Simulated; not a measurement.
A structure of (Li,Ag)NbO3 alloy cell AgLi3Nb4O12 (LiNbO3 type start) off equilibrium:

```yaml
crystal:
  lattice:
    - [2.65990, -4.60842, -0.00056]
    - [2.66127, 1.53752, 4.74880]
    - [-5.32948, -3.07728, 4.75337]
  atoms:
    - { symbol: Li, position: [0.00261, 0.43751, 0.71885] }
    - { symbol: Ag, position: [0.50019, 0.98800, 0.24266] }
    - { symbol: Li, position: [0.00516, 0.42877, 0.21801] }
    - { symbol: Li, position: [0.49554, 0.93799, 0.71615] }
    - { symbol: Nb, position: [0.99838, 0.00167, 0.99797] }
    - { symbol: Nb, position: [0.50206, 0.49253, 0.49832] }
    - { symbol: Nb, position: [0.00012, 0.99578, 0.50975] }
    - { symbol: Nb, position: [0.49933, 0.50999, 0.99307] }
    - { symbol: O, position: [0.69764, 0.22300, 0.58353] }
    - { symbol: O, position: [0.18978, 0.73049, 0.07385] }
    - { symbol: O, position: [0.18708, 0.34378, 0.46568] }
    - { symbol: O, position: [0.68547, 0.84881, 0.95512] }
    - { symbol: O, position: [0.11824, 0.05193, 0.76550] }
    - { symbol: O, position: [0.61850, 0.52882, 0.26643] }
    - { symbol: O, position: [0.80161, 0.72510, 0.57957] }
    - { symbol: O, position: [0.27795, 0.25376, 0.06425] }
    - { symbol: O, position: [0.31079, 0.83207, 0.49083] }
    - { symbol: O, position: [0.80264, 0.34275, 0.96092] }
    - { symbol: O, position: [0.92354, 0.04809, 0.26808] }
    - { symbol: O, position: [0.38338, 0.54236, 0.76304] }
```

Level of theory: PBE (plane waves to 420 eV, PAW). No spin–orbit coupling; the runs are not spin-polarised. Its k-point mesh 4×4×3, Fermi–Dirac width 0.01 eV.

What forces act on the atoms (eV/Å, in the order given), and what is the pressure?


```tsv
atom	Fx	Fy	Fz
Li1	-0.006	-0.041	-0.028
Ag2	0.029	-0.049	0.181
Li3	0.019	0.021	-0.028
Li4	-0.023	-0.018	-0.012
Nb5	0.013	0.039	-0.358
Nb6	-0.066	0.008	-0.333
Nb7	-0.032	-0.001	-0.216
Nb8	0.081	0.047	-0.363
O9	0.246	0.323	0.100
O10	0.227	0.421	0.070
O11	0.271	-0.431	0.224
O12	0.163	-0.318	-0.092
O13	-0.446	0.041	0.072
O14	-0.478	-0.026	0.128
O15	0.380	-0.014	0.107
O16	0.380	-0.030	0.136
O17	-0.131	0.388	0.026
O18	-0.176	0.318	0.141
O19	-0.248	-0.230	0.107
O20	-0.206	-0.447	0.137
```

Pressure: -3.96 GPa.
